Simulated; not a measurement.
Data:

Host crystal: monoclinic HfO2, with a band gap (PBE, scalar-relativistic without spin-orbit coupling).

End structure of a 2x1 supercell of the clean (100) surface of monoclinic HfO2 (cut with top plane 2 O per 1x1 cell):

```
CELL_PARAMETERS angstrom
     10.42402     0.00000     0.00000
      0.00000     5.35246     0.00000
      0.00000     0.00000    28.50000
ATOMIC_POSITIONS crystal
  O  0.09314 0.86339 0.33630
  O  0.59314 0.86339 0.33630
  O  0.15686 0.36339 0.33630
  O  0.65686 0.36339 0.33630
  Hf 0.03646 0.16028 0.37287
  Hf 0.53646 0.16028 0.37287
  Hf 0.21354 0.66028 0.37287
  Hf 0.71354 0.66028 0.37287
  O  0.36947 0.90072 0.39944
  O  0.86947 0.90072 0.39944
  O  0.38053 0.40072 0.39944
  O  0.88053 0.40072 0.39944
  O  0.12160 0.43921 0.42373
  O  0.62160 0.43921 0.42373
  O  0.12840 0.93921 0.42373
  O  0.62840 0.93921 0.42373
  Hf 0.27678 0.17503 0.45059
  Hf 0.77678 0.17503 0.45059
  Hf 0.47322 0.67504 0.45059
  Hf 0.97322 0.67504 0.45059
  O  0.33351 0.50181 0.48738
  O  0.83351 0.50181 0.48738
  O  0.41649 0.00181 0.48738
  O  0.91649 0.00181 0.48738
  O  0.08351 0.67450 0.51262
  O  0.58351 0.67450 0.51262
  O  0.16649 0.17450 0.51262
  O  0.66649 0.17450 0.51262
  Hf 0.02678 0.00128 0.54941
  Hf 0.52678 0.00128 0.54941
  Hf 0.22322 0.50128 0.54941
  Hf 0.72322 0.50128 0.54941
  O  0.37160 0.73711 0.57627
  O  0.87160 0.73711 0.57627
  O  0.37840 0.23711 0.57627
  O  0.87840 0.23711 0.57627
  O  0.11947 0.27559 0.60056
  O  0.61947 0.27559 0.60056
  O  0.13053 0.77559 0.60056
  O  0.63053 0.77559 0.60056
  Hf 0.28646 0.01603 0.62713
  Hf 0.78646 0.01603 0.62713
  Hf 0.46354 0.51603 0.62713
  Hf 0.96354 0.51603 0.62713
  O  0.34314 0.31293 0.66370
  O  0.84314 0.31293 0.66370
  O  0.40686 0.81293 0.66370
  O  0.90686 0.81293 0.66370
```

Set-up: 48 atoms, 9.3 Å thick at the start (thin: gaps and levels are the slab's own); mesh 2x4x1; 0.01 eV smearing; dipole correction on; 4 atoms held, the rest relaxed; symmetry of the start imposed; no spin, no spin-orbit, no U.

Estimate the gap of the slab on its k-mesh that PBE returns for this input.

3.68 eV

Give the highest filled level below the top vacuum level at the level PBE.

7.23 eV
